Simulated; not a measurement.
```
CELL_PARAMETERS angstrom
      3.00776     0.00000     0.00000
      0.00000     3.00776     0.00000
      0.00000     0.00000    21.61720
ATOMIC_POSITIONS crystal
  Mg 0.00000 0.00000 0.99995
  O  0.50000 0.50000 0.00111
  Mg 0.50000 0.50000 0.09934
  O  0.00000 0.00000 0.09913
  Mg 0.00000 0.00000 0.19761
  O  0.50000 0.50000 0.19767
  Mg 0.50000 0.50000 0.29608
  O  0.00000 0.00000 0.29601
  Mg 0.00000 0.00000 0.39435
  O  0.50000 0.50000 0.39455
  Mg 0.50000 0.50000 0.49373
  O  0.00000 0.00000 0.49257
  Zn 0.00000 0.00000 0.59372
  O  0.50000 0.50000 0.59297
  Zn 0.50000 0.50000 0.69544
  O  0.00000 0.00000 0.69561
  Zn 0.00000 0.00000 0.79824
  O  0.50000 0.50000 0.79807
  Zn 0.50000 0.50000 0.89996
  O  0.00000 0.00000 0.90072
```

Levels used, each named beside its values: PBE (plane waves to 420 eV, PAW); HSE06 (plane waves to 420 eV, PAW). Geometries and values that name no level are of the first. Spin–orbit coupling is left out; PBE gaps are too small against experiment. Its k-point mesh 8×8×1, Fermi–Dirac width 0.01 eV. HSE06 ran on meshes of its own (7×7×5); its edges and gaps are taken over the mesh and over extra points off it, mostly where PBE has its edges.

**Question.** This cell holds two materials in layers. Name them, and give its gap and band alignment.

**Answer.** A (001) superlattice of 6 layers of MgO and 4 of ZnO (both in the rock salt type), in-plane lattice that of MgO; the cell holds Mg6O10Zn4 (ZnO held in this type, which need not be the stable form). Offsets are the edge of ZnO less that of MgO.
| Item | Result |
|---|---|
| strain of bulk ZnO held on this lattice, in plane and along the normal | -1.76 %, then +2.43 % |
| PBE gap of the superlattice over the mesh and listed points off it | 1.55 eV |
| valence offset, ZnO less MgO (PBE) | +0.81 eV |
| valence offset, ZnO less MgO (HSE06 edges on the PBE line-up) | +0.76 eV |
